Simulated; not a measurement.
```
CELL_PARAMETERS angstrom
      4.05835     0.00000     0.00000
     -2.02917     3.51463     0.00000
      0.00000     0.00000    30.06098
ATOMIC_POSITIONS crystal
  Ge 0.00000 0.00000 0.99982
  Ge 0.00000 0.00000 0.08265
  Ge 0.33333 0.66667 0.11051
  Ge 0.33333 0.66667 0.19400
  Ge 0.00000 0.00000 0.22192
  Ge 0.00000 0.00000 0.30526
  Ge 0.33333 0.66667 0.33321
  Ge 0.33333 0.66667 0.41657
  Ge 0.00000 0.00000 0.44454
  Ge 0.00000 0.00000 0.52790
  Ge 0.33333 0.66667 0.55585
  Ge 0.33333 0.66667 0.63919
  Ge 0.00000 0.00000 0.66711
  Ge 0.00000 0.00000 0.75060
  Ge 0.33333 0.66667 0.77846
  Ge 0.33333 0.66667 0.86129
  Ge 0.66667 0.33333 0.88910
  Ge 0.66667 0.33333 0.97201
```

Level of theory: PBE (plane waves to 420 eV, PAW). Spin–orbit coupling is left out; PBE gaps are too small against experiment. Its k-point mesh 12×12×2, Fermi–Dirac width 0.01 eV.

This stack holds a planar fault. Which, and at what energy?

1 × E fault in 2H of Ge (in a parent form that need not be the stable one), layers chhhhhhcc; about -121 mJ/m² each.
